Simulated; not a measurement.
Step 3 of the relaxation of B interstitial in MgB2 (P6/mmm), charge 0: positions (Å) and forces (eV/Å). Computed with PBE, PAW (plane waves to 420 eV). 4×4×4 shifted k-points, no spin polarisation. The relaxation began from host sites. No random moves were made, so the site's symmetry is held. Other starts of this defect can end lower.

```
109
Lattice="9.2264 0.0000 0.0000 0.0000 10.6538 0.0000 0.0000 0.0000 10.5707" Properties=species:S:1:pos:R:3:forces:R:3 pbc="T T T"
Mg    -0.0574     0.0000    -0.3298    0.1148    0.0000   -0.7373
Mg     1.5540     2.6870    -0.0338   -0.0105    0.0130    0.0062
B     -0.0019     1.7512     1.7618    0.1617    0.1418    0.0000
B      0.0094     3.5313     1.7618    0.0344    0.0087    0.0000
B      1.5786     0.9062     1.7618    0.3197    0.0993    0.0000
B      1.5387     4.4336     1.7618    0.0132    0.0208    0.0000
Mg    -0.0574     0.0000     3.8534    0.1148    0.0000    0.7373
Mg     1.5540     2.6870     3.5574   -0.0105    0.0130   -0.0062
B     -0.0011     1.7899     5.3082   -0.0163    0.1471    0.0635
B     -0.0008     3.5571     5.2914    0.0068   -0.0289    0.0091
B      1.5451     0.8910     5.2985    0.0917    0.0641    0.0483
B      1.5384     4.4417     5.2887    0.0021    0.0466    0.0043
Mg     0.0006     0.0000     7.0472   -0.0016    0.0000    0.0000
Mg     1.5401     2.6689     7.0472    0.0111    0.0178    0.0000
B     -0.0011     1.7899     8.7861   -0.0163    0.1471   -0.0635
B     -0.0008     3.5571     8.8029    0.0068   -0.0289   -0.0091
B      1.5451     0.8910     8.7958    0.0917    0.0641   -0.0483
B      1.5384     4.4417     8.8056    0.0021    0.0466   -0.0043
Mg    -0.0008     5.3269    -0.0008    0.0308    0.0000    0.0092
Mg     1.5540     7.9668    -0.0338   -0.0105   -0.0130    0.0062
B      0.0094     7.1225     1.7618    0.0344   -0.0087    0.0000
B     -0.0019     8.9025     1.7618    0.1617   -0.1418    0.0000
B      1.5387     6.2202     1.7618    0.0132   -0.0208    0.0000
B      1.5786     9.7475     1.7618    0.3197   -0.0993    0.0000
Mg    -0.0008     5.3269     3.5244    0.0308    0.0000   -0.0092
Mg     1.5540     7.9668     3.5574   -0.0105   -0.0130   -0.0062
B     -0.0008     7.0967     5.2914    0.0068    0.0289    0.0091
B     -0.0011     8.8639     5.3082   -0.0163   -0.1471    0.0635
B      1.5384     6.2120     5.2887    0.0021   -0.0466    0.0043
B      1.5451     9.7628     5.2985    0.0917   -0.0641    0.0483
Mg    -0.0012     5.3269     7.0472    0.0034    0.0000    0.0000
Mg     1.5401     7.9848     7.0472    0.0111   -0.0178    0.0000
B     -0.0008     7.0967     8.8029    0.0068    0.0289   -0.0091
B     -0.0011     8.8639     8.7861   -0.0163   -0.1471   -0.0635
B      1.5384     6.2120     8.8056    0.0021   -0.0466   -0.0043
B      1.5451     9.7628     8.7958    0.0917   -0.0641   -0.0483
Mg     3.1099     0.0000    -0.0381    0.0093    0.0000    0.0041
Mg     4.6165     2.6690     0.0006    0.0009   -0.0175   -0.0017
B      3.0760     1.7704     1.7618    0.1014    0.0472    0.0000
B      3.0767     3.5458     1.7618   -0.0486    0.0462    0.0000
B      4.6228     0.8832     1.7618    0.0573   -0.0617    0.0000
B      4.6175     4.4387     1.7618   -0.0140   -0.0359    0.0000
Mg     3.1099     0.0000     3.5617    0.0093    0.0000   -0.0041
Mg     4.6165     2.6690     3.5230    0.0009   -0.0175    0.0017
B      3.0791     1.7803     5.2910    0.0098    0.0071    0.0219
B      3.0784     3.5521     5.2888   -0.0093   -0.0130   -0.0068
B      4.6119     0.8896     5.2923    0.0047   -0.0004    0.0017
B      4.6146     4.4430     5.2853   -0.0020    0.0249    0.0004
Mg     3.0774     0.0000     7.0472    0.0246    0.0000    0.0000
Mg     4.6120     2.6693     7.0472   -0.0027    0.0041    0.0000
B      3.0791     1.7803     8.8033    0.0098    0.0071   -0.0219
B      3.0784     3.5521     8.8055   -0.0093   -0.0130    0.0068
B      4.6119     0.8896     8.8020    0.0047   -0.0004   -0.0017
B      4.6146     4.4430     8.8090   -0.0020    0.0249   -0.0004
Mg     3.0852     5.3269     0.0052   -0.0369    0.0000   -0.0009
Mg     4.6165     7.9848     0.0006    0.0009    0.0175   -0.0017
B      3.0767     7.1080     1.7618   -0.0486   -0.0462    0.0000
B      3.0760     8.8834     1.7618    0.1014   -0.0472    0.0000
B      4.6175     6.2150     1.7618   -0.0140    0.0359    0.0000
B      4.6228     9.7705     1.7618    0.0573    0.0617    0.0000
Mg     3.0852     5.3269     3.5183   -0.0369    0.0000    0.0009
Mg     4.6165     7.9848     3.5230    0.0009    0.0175    0.0017
B      3.0784     7.1016     5.2888   -0.0093    0.0130   -0.0068
B      3.0791     8.8735     5.2910    0.0098   -0.0071    0.0219
B      4.6146     6.2107     5.2853   -0.0020   -0.0249    0.0004
B      4.6119     9.7642     5.2923    0.0047    0.0004    0.0017
Mg     3.0765     5.3269     7.0472   -0.0054    0.0000    0.0000
Mg     4.6120     7.9844     7.0472   -0.0027   -0.0041    0.0000
B      3.0784     7.1016     8.8055   -0.0093    0.0130    0.0068
B      3.0791     8.8735     8.8033    0.0098   -0.0071   -0.0219
B      4.6146     6.2107     8.8090   -0.0020   -0.0249   -0.0004
B      4.6119     9.7642     8.8020    0.0047    0.0004   -0.0017
Mg     6.1382     0.0000    -0.0227   -0.0334    0.0000    0.0044
Mg     7.6776     2.6814    -0.0244    0.0009   -0.0029   -0.0030
B      6.1549     1.7782     1.7618    0.0175   -0.0170    0.0000
B      6.1629     3.5449     1.7618    0.0385    0.0210    0.0000
B      7.7009     0.8733     1.7618    0.1750   -0.0304    0.0000
B      7.7013     4.4334     1.7618    0.0052   -0.0175    0.0000
Mg     6.1382     0.0000     3.5463   -0.0334    0.0000   -0.0044
Mg     7.6776     2.6814     3.5480    0.0009   -0.0029    0.0030
B      6.1443     1.7823     5.2977    0.0087   -0.0012    0.0090
B      6.1487     3.5524     5.2864   -0.0066   -0.0144    0.0084
B      7.6727     0.8947     5.3183   -0.1613    0.0858    0.0627
B      7.6877     4.4426     5.2874   -0.0001    0.0329    0.0034
Mg     6.1407     0.0000     7.0472   -0.0264    0.0000    0.0000
Mg     7.6848     2.6722     7.0472   -0.0128    0.0170    0.0000
B      6.1443     1.7823     8.7966    0.0087   -0.0012   -0.0090
B      6.1487     3.5524     8.8079   -0.0066   -0.0144   -0.0084
B      7.6727     0.8947     8.7760   -0.1613    0.0858   -0.0627
B      7.6877     4.4426     8.8069   -0.0001    0.0329   -0.0034
Mg     6.1528     5.3269     0.0073    0.0050    0.0000   -0.0133
Mg     7.6776     7.9723    -0.0244    0.0009    0.0029   -0.0030
B      6.1629     7.1088     1.7618    0.0385   -0.0210    0.0000
B      6.1549     8.8756     1.7618    0.0175    0.0170    0.0000
B      7.7013     6.2204     1.7618    0.0052    0.0175    0.0000
B      7.7009     9.7804     1.7618    0.1750    0.0304    0.0000
Mg     6.1528     5.3269     3.5163    0.0050    0.0000    0.0133
Mg     7.6776     7.9723     3.5480    0.0009    0.0029    0.0030
B      6.1487     7.1013     5.2864   -0.0066    0.0144    0.0084
B      6.1443     8.8715     5.2977    0.0087    0.0012    0.0090
B      7.6877     6.2111     5.2874   -0.0001   -0.0329    0.0034
B      7.6727     9.7590     5.3183   -0.1613   -0.0858    0.0627
Mg     6.1513     5.3269     7.0472   -0.0021    0.0000    0.0000
Mg     7.6848     7.9815     7.0472   -0.0128   -0.0170    0.0000
B      6.1487     7.1013     8.8079   -0.0066    0.0144   -0.0084
B      6.1443     8.8715     8.7966    0.0087    0.0012   -0.0090
B      7.6877     6.2111     8.8069   -0.0001   -0.0329   -0.0034
B      7.6727     9.7590     8.7760   -0.1613   -0.0858   -0.0627
B      0.1893     0.0000     1.7618   -1.5630    0.0000    0.0000
```

The cell's energy here lies 0.23 eV above the relaxed end, reached after 7 steps.
